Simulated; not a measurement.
The reference is SiO₂ (space group P4_2/nmc, No. 137; a = 2.8211 Å, c = 8.6033 Å).

The change: an isotropic linear strain of +5.84 %; the atoms relax in the strained cell.

Levels (PAW): PBEsol (420 eV, no SOC); r2SCAN (500 eV, spin-orbit coupling left out).

The geometry is relaxed with PBEsol.

| Quantity | Value |
|---|---|
| PBEsol band gap | 3.93 eV |
| PBEsol smallest direct gap | 4.42 eV |
| PBEsol width of the top valence band | 0.55 eV |

Task: What does r2SCAN give at this geometry for the band gap, smallest direct gap and width of the top valence band?

Result: The band gap rises by 0.77 eV, from 3.93 eV to 4.70 eV; the smallest direct gap rises by 0.78 eV (4.42 eV → 5.19 eV); the width of the top valence band stays 0.55 eV.

Single-point levels were not relaxed again; they use the geometry named. Each relaxation kept the symmetry of its starting cell; stability was not tested. So far from ambient conditions the real material may have changed phase. SiO2 in this structure type is a model phase that may not exist.
